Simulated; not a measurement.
```
CELL_PARAMETERS angstrom
      0.00205    -5.98729    -4.59024
     -5.18412     2.99542    -4.59024
      5.19739     3.00072    -4.60160
ATOMIC_POSITIONS crystal
  Li 0.77482 0.77405 0.27479
  Li 0.77148 0.27496 0.77727
  Li 0.27786 0.77567 0.77567
  Li 0.27654 0.28134 0.27661
  Li 0.28134 0.27654 0.77661
  Li 0.27496 0.77148 0.27727
  Li 0.77567 0.27786 0.27567
  Li 0.77405 0.77482 0.77479
  Nb 0.49528 0.49037 0.00482
  Sb 0.49119 0.99212 0.49058
  Sb 0.99310 0.49139 0.49062
  Sb 0.99123 0.99161 0.99084
  Sb 0.99161 0.99123 0.49084
  Sb 0.99212 0.49119 0.99058
  Sb 0.49139 0.99310 0.99062
  Nb 0.49037 0.49528 0.50482
  O  0.74030 0.04792 0.41170
  O  0.73805 0.54312 0.91754
  O  0.23961 0.04688 0.91102
  O  0.24030 0.54103 0.41283
  O  0.91121 0.73981 0.54545
  O  0.90924 0.23978 0.04385
  O  0.42232 0.73897 0.04574
  O  0.42029 0.23981 0.54492
  O  0.04579 0.91050 0.23913
  O  0.04982 0.41271 0.73948
  O  0.54346 0.90903 0.73915
  O  0.54496 0.41886 0.23639
  O  0.04688 0.23961 0.41102
  O  0.04792 0.74030 0.91170
  O  0.54103 0.24030 0.91283
  O  0.54312 0.73805 0.41754
  O  0.23978 0.90924 0.54385
  O  0.23981 0.42029 0.04492
  O  0.73981 0.91121 0.04545
  O  0.73897 0.42232 0.54574
  O  0.91050 0.04579 0.73913
  O  0.90903 0.54346 0.23915
  O  0.41271 0.04982 0.23948
  O  0.41886 0.54496 0.73639
```

Values marked by level come from PBE (plane waves to 420 eV, PAW); PBE with spin-orbit coupling (plane waves to 420 eV, PAW). Geometries and values that name no level are of the first. Values not marked SOC have no spin–orbit coupling; the runs are not spin-polarised. Its k-point mesh 3×3×3, Fermi–Dirac width 0.01 eV.

Question: Give the composition and order of this alloy cell, and its volume, bond lengths and gap.

Answer: A 40-atom cell of Li(Nb,Sb)O3 started in the LiNbO3 type structure, site fractions Nb 0.250, Sb 0.750, short-range order +0.11 in the first shell of the mixed sites (0 is random, a negative value favours unlike neighbours), space group Cc at the end.
* **volume per atom**: 10.71 Å³
* **Li–O bonds**: 2.159 Å on average, from 1.988 to 2.364 (46)
* **O–Sb bonds**: 2.016 Å on average, from 1.974 to 2.049 (36)
* **Li–Sb bonds**: 3.052 Å on average, from 2.967 to 3.109 (24)
* **Li–Nb bonds**: 3.188 Å on average, from 2.997 to 3.425 (14)
* **check of the structure type**: not passed: over a tenth of the atoms count other neighbours than the ideal type within 1.2 times their shortest bond (scaled by covalent radii), so no mixing enthalpy is given
* **PBE gap over the mesh and listed points off it**: 2.25 eV
* **PBE+SOC gap over the mesh and listed points off it**: 2.25 eV
